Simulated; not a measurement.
**TaCo3, pressure series**

Take TaCo3 in the Cu3Au type structure (space group Pm-3m, No. 221; a = 3.5892 Å; non-magnetic) as the base.

Cell and atoms are relaxed at each pressure.

Calculations: PBEsol, without spin-orbit coupling.

```
P (GPa)  V (Å³/atom)
-------  -----------
-1.99         11.646
-0.99         11.602
0.30          11.547
0.70          11.530
1.49          11.497
2.99          11.437
4.99          11.358
7.49          11.264
9.99          11.174
```

A third-order Birch–Murnaghan fit to these points gives V₀ = 11.56 Å³/atom, B₀ = 273 GPa and B₀′ = 4.4. At pressure 10 GPa the volume is 96.7 % of V₀.

Load acts through the strain it causes; cell and atoms are relaxed under it. No phonon test of stability was made. Competing high-pressure phases were not computed. Starting moments died away, wholly or in part, for the base; another magnetic solution may exist. All final runs are without spin polarisation.
